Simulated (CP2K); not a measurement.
```
Se
1.0
    4.38311     0.00000     0.00000
   -2.19156     3.79589     0.00000
    0.00000     0.00000    23.30990
Se
3
Direct
  0.00000   0.22500   0.50000
  0.77500   0.77500   0.57100
  0.22500   0.00000   0.42900
```

Method: LDA (Pade form), GPW, DZVP-MOLOPT-SR-GTH basis, GTH-PADE potentials (GTH_POTENTIALS) (CP2K).

The set-up and first iterations of a CP2K log for a (001) slab of Se (cut from a parent of space group no. 152; 3 atoms in the cell):

```
 GLOBAL| Method name                                                        CP2K
 GLOBAL| Project name                                                        run
 GLOBAL| Run type                                                   ENERGY_FORCE

 TOTAL NUMBERS AND MAXIMUM NUMBERS

  Total number of            - Atomic kinds:                                   1
                             - Atoms:                                          3
                             - Shell sets:                                     3
                             - Shells:                                        15
                             - Primitive Cartesian functions:                 12
                             - Cartesian basis functions:                     42
                             - Spherical basis functions:                     39

  Maximum angular momentum of the orbital basis functions:                     2

   [... lines left out ...]
                        eps_scf:                                        1.00E-06
                        eps_diis:                                       1.00E-01
                        eps_eigval:                                     1.00E-05
                        level_shift [a.u.]:                             0.000000
                        added MOs                                         4    0
                        Mixing method:                            BROYDEN_MIXING
                                                charge density mixing in g-space
                        Smear method:                                FERMI_DIRAC
                        Electronic temperature [K]:                        116.0
                        Electronic temperature [a.u.]:                  3.68E-04
                        Accuracy threshold:                             1.00E-10
                        No outer SCF

 Extrapolation method: initial_guess

 Number of electrons:                                                         18
 Number of occupied orbitals:                                                  9
 Number of molecular orbitals:                                                13

 Number of orbital functions:                                                 39
 Number of independent orbital functions:                                     39
 SCF WAVEFUNCTION OPTIMIZATION

  Step     Update method      Time    Convergence         Total energy    Change
     1 NoMix/Diag. 0.30E+00      -     0.50108335       -28.3669841229 -2.84E+01
     2 Broy./Diag. 0.30E+00      -     0.11575852       -28.7258009330 -3.59E-01
     3 Broy./Diag. 0.30E+00      -     0.11044754       -28.6066747117  1.19E-01
     4 Broy./Diag. 0.30E+00      -     0.01151708       -28.4808057815  1.26E-01
     5 Broy./Diag. 0.30E+00      -     0.00711820       -28.4271327300  5.37E-02
     6 Broy./Diag. 0.30E+00      -     0.00227072       -28.4035989549  2.35E-02
```

How does the run end?

The run ended unconverged after 100 iterations. It gives no final result for the task that was set. The log goes on:

```
   [... 90 lines left out ...]
    97 Broy./Diag. 0.30E+00      -     0.00001384       -28.3910002083 -2.25E-08
    98 Broy./Diag. 0.30E+00      -     0.00000153       -28.3910002879 -7.96E-08
    99 Broy./Diag. 0.30E+00      -     0.00000943       -28.3910002653  2.26E-08
   100 Broy./Diag. 0.30E+00      -     0.00000645       -28.3910002487  1.66E-08
  Leaving inner SCF loop after reaching   100 steps.

  Total dipole moment perpendicular to
  the slab [electrons-Angstroem]:               0.0000124586

  Overlap energy of the core charge distribution:               0.00000000740043
  Self energy of the core charge distribution:                -59.73772061093890
  Core Hamiltonian energy:                                     12.84754162649653
  Hartree energy:                                              24.43592133631014
  Exchange-correlation energy:                                 -5.93674259005782
  Electronic entropic energy:                                  -0.00000001790061
  Fermi energy:                                                -0.14680097389922

  Total energy:                                               -28.39100024869023
  Total energy (extrapolated to T->0):                        -28.39100023973992

 *******************************************************************************
   [... lines left out ...]
 * /| |                                                                        *
 * / \                                                            qs_scf.F:702 *
 *******************************************************************************

 ===== Routine Calling Stack =====

            4 scf_env_do_scf
            3 qs_energies
            2 qs_forces
            1 CP2K
Abort(1) on node 0 (rank 0 in comm 0): application called MPI_Abort(MPI_COMM_WORLD, 1) - process 0
```

The starting cell has typed, rounded lattice constants, without a prior relaxation at this level. The slab is cut from that crystal, and its faces are unrelaxed. Its lattice was rescaled by up to half a per cent. Values carry the incompleteness of an atom-centred basis.

The run was DFT LDA (Pade form), GPW, DZVP-MOLOPT-SR-GTH basis, GTH-PADE potentials (GTH_POTENTIALS). Main settings of its input:

```
key                                       value
-------------------------  --------------------
CUTOFF                                   400 Ry
REL_CUTOFF                                50 Ry
SMEAR/METHOD                        FERMI_DIRAC
ELECTRONIC_TEMPERATURE                 116.05 K
KPOINTS/SCHEME             MONKHORST-PACK 3 3 1
XC_FUNCTIONAL                              PADE
Se/BASIS_SET                 DZVP-MOLOPT-SR-GTH
Se/POTENTIAL                        GTH-PADE-q6
SURFACE_DIPOLE_CORRECTION                     T
METHOD                                      GPW
EPS_DEFAULT                               1e-10
NGRIDS                                        5
```
